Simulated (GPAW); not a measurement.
## GPAW run on a sheet of ZrS2 (3 atoms in the cell): self-consistent single point

Level of theory: PBE, GPAW PAW datasets PBE (gpaw-data 1.0.1) (plane waves; GPAW).

The input file:

```python
from ase import Atoms
from ase.units import GPa
from gpaw import GPAW

atoms = Atoms(['Zr', 'S', 'S'],
              cell=[[3.621366, 0.000000, 0.000000],
                    [-1.810684, 3.136196, 0.000000],
                    [0.000000, 0.000000, 16.947332]],
              positions=[[0.000000, 0.000000, 8.473666],
                         [-0.000002, 2.090798, 9.947338],
                         [1.810684, 1.045398, 6.999994]],
              pbc=True)

calc = GPAW(mode={'name': 'pw', 'ecut': 600},
            xc='PBE',
            kpts={'size': (6, 6, 1), 'gamma': True},
            occupations={'name': 'methfessel-paxton', 'width': 0.05, 'order': 0},
            nbands=-9,
            convergence={'density': 1e-05, 'energy': 1e-05},
            symmetry={'symmorphic': False, 'tolerance': 0.0005},
            maxiter=100)

atoms.calc = calc

energy = atoms.get_potential_energy()
print('Energy (eV):', round(energy, 6))
forces = atoms.get_forces()
print('Forces (eV/Ang):')
print(forces.round(5))
stress = atoms.get_stress()
print('Stress (GPa, Voigt):', (stress / GPa).round(4))
```

The program printed (abridged):

```
Input parameters:
  convergence: {density: 1e-05,
                energy: 1e-05}
  kpts: {gamma: True,
         size: (6, 6, 1)}
  maxiter: 100
  mode: {ecut: 600,
         name: pw}
  nbands: -9
  occupations: {name: methfessel-paxton,
                order: 0,
                width: 0.05}
  symmetry: {symmorphic: False,
             tolerance: 0.0005}
  xc: PBE

species:
  Zr:
    name: Zirconium
    Z: 40.0
    valence: 12
    core: 28
    charge: 0.0
    file: Zr.PBE.gz

    # Using partial waves for Zr as LCAO basis

  S:
    name: Sulfur
    Z: 16.0
    valence: 6
    core: 10
    charge: 0.0
    file: S.PBE.gz

    # Using partial waves for S as LCAO basis

Reference energy: -119608.811030  # eV

Spin-paired calculation

Convergence criteria:
 Maximum [total energy] change in last 3 cyles: 1e-05 eV / valence electron
 Maximum integral of absolute [dens]ity change: 1e-05 electrons / valence electron
 Maximum integral of absolute [eigenst]ate change: 4e-08 eV^2 / valence electron
 Maximum number of scf [iter]ations: 100

Symmetries present (total): 12
Symmetries with fractional translations: 0
36 k-points: 6 x 6 x 1 Monkhorst-Pack grid + [1/12,1/12,0.000000]
7 k-points in the irreducible part of the Brillouin zone
       k-points in crystal coordinates                weights
   0:     0.00000000    0.00000000    0.00000000          1/36
   1:     0.16666667    0.00000000    0.00000000          6/36
   2:     0.33333333   -0.16666667    0.00000000          6/36
   3:     0.33333333    0.00000000    0.00000000          6/36
   4:     0.33333333    0.33333333    0.00000000          2/36
   5:     0.50000000    0.33333333    0.00000000         12/36
   6:     0.50000000    0.50000000    0.00000000          3/36

Wave functions: Plane wave expansion
  Cutoff energy: 600.000 eV
  Number of coefficients (min, max): 6411, 6469
  Pulay-stress correction: 0.000000 eV/Ang^3 (de/decut=0.000000)

Occupation numbers: Methfessel-Paxton:
  width: 0.0500  # eV
  order: 0

Eigensolver

Densities:
  Coarse grid: 21*21*96 grid
  Fine grid: 42*42*192 grid
  Total Charge: 0.000000

Density mixing:
  Method: separate
  Backend: pulay
  Linear mixing parameter: 0.05
  old densities: 5
  Damping of long wavelength oscillations: 50

Hamiltonian:
  XC and Coulomb potentials evaluated on a 42*42*192 grid
  External potential:
    NoExternalPotential

XC parameters: PBE with 2 nearest neighbor stencil

Number of atoms: 3
Number of atomic orbitals: 21
Number of bands in calculation: 21
Number of valence electrons: 24
Bands to converge: occupied

Density initialized from atomic densities
  21 bands from LCAO basis set

Atomic positions and initial magnetic moments

Positions:
   0 Zr     0.000000    0.000000    8.473666    ( 0.0000,  0.0000,  0.0000)
   1 S     -0.000002    2.090798    9.947338    ( 0.0000,  0.0000,  0.0000)
   2 S      1.810684    1.045398    6.999994    ( 0.0000,  0.0000,  0.0000)

Unit cell:
           periodic     x           y           z      points  spacing
  1. axis:    yes    3.621366    0.000000    0.000000    21     0.1493
  2. axis:    yes   -1.810684    3.136196    0.000000    21     0.1493
  3. axis:    yes    0.000000    0.000000   16.947332    96     0.1765

  Lengths:   3.621366   3.621367  16.947332
  Angles:   90.000000  90.000000 120.000005

Effective grid spacing dv^(1/3) = 0.1657

     iter     time        total  log10-change:
                         energy   eigst   dens
iter:   1 --:--:--   -20.909824
iter:   2 --:--:--   -20.840002   -0.49  -1.08
iter:   3 --:--:--   -20.456042   -1.12  -1.11
iter:   4 --:--:--   -20.305754   -1.39  -1.27
iter:   5 --:--:--   -20.414767   -1.42  -1.44
iter:   6 --:--:--   -20.425161   -2.12  -1.56
iter:   7 --:--:--   -20.298924   -1.50  -1.57
iter:   8 --:--:--   -20.286913   -2.84  -2.05
iter:   9 --:--:--   -20.286545   -3.45  -2.62
iter:  10 --:--:--   -20.286672   -4.06  -2.86
iter:  11 --:--:--   -20.286404   -4.48  -2.93
iter:  12 --:--:--   -20.286392   -5.06  -3.35
iter:  13 --:--:--   -20.286409c  -5.26  -3.61
iter:  14 --:--:--   -20.286387c  -5.72  -3.48
iter:  15 --:--:--   -20.286394c  -5.61  -4.08
iter:  16 --:--:--   -20.286387c  -5.90  -3.78
iter:  17 --:--:--   -20.286387c  -7.37  -4.14
iter:  18 --:--:--   -20.286387c  -8.19c -4.27
iter:  19 --:--:--   -20.286387c  -7.31  -4.32
iter:  20 --:--:--   -20.286386c  -7.23  -4.33
iter:  21 --:--:--   -20.286386c  -8.86c -4.92
iter:  22 --:--:--   -20.286386c  -8.34c -4.95
iter:  23 --:--:--   -20.286386c  -7.88c -4.96
iter:  24 --:--:--   -20.286386c  -9.01c -4.83
iter:  25 --:--:--   -20.286386c  -9.93c -5.06c

Converged after 25 iterations.

Dipole moment: (0.000000, 0.000000, -0.000000) |e|*Ang

Energy contributions relative to reference atoms: (reference = -119608.811030)

Kinetic:        +20.008966
Potential:      -23.364581
External:        +0.000000
XC:             -17.409017
Entropy (-ST):   -0.000000
Local:           +0.478246
SIC:             +0.000000
--------------------------
Free energy:    -20.286386
Extrapolated:   -20.286386

Showing only first 2 kpts
 Kpt  Band  Eigenvalues  Occupancy
  0    10     -2.33327    2.00000
  0    11     -2.33327    2.00000
  0    12     -0.67452    0.00000
  0    13     -0.67437    0.00000

  1    10     -2.91779    2.00000
  1    11     -2.86626    2.00000
  1    12     -0.70041    0.00000
  1    13      0.07439    0.00000

Fermi level: -1.69536

Gap: 0.999 eV
Transition (v -> c):
  (s=0, k=0, n=11, [0.00, 0.00, 0.00]) -> (s=0, k=6, n=12, [0.50, 0.50, 0.00])
Direct/indirect transitions are different
Direct gap: 1.659 eV
Transition at: (s=0, k=0, n=11, [0.00, 0.00, 0.00])
Energy (eV): -20.286386

Forces in eV/Ang:
  0 Zr   -0.00000    0.00000    0.00000
  1 S     0.00000    0.00000    0.01060
  2 S     0.00000    0.00000   -0.01060

Stress tensor:
    -0.006160    -0.000000     0.000000
    -0.000000    -0.006160     0.000000
     0.000000     0.000000     0.000113
Stress (GPa, Voigt): [-0.9869 -0.9869  0.0181  0.      0.     -0.    ]
```

The run converged in 25 iterations. GPAW prints stress with tension positive.

The starting cell was generated: these elements placed on a structure prototype, without a prior relaxation; it need not be a known phase or ordering of this composition. Its lattice was rescaled in the plane by a random factor within 2.5 % of one. The log's line on a gap gives a spacing of levels on this mesh, which the program prints for metals too.
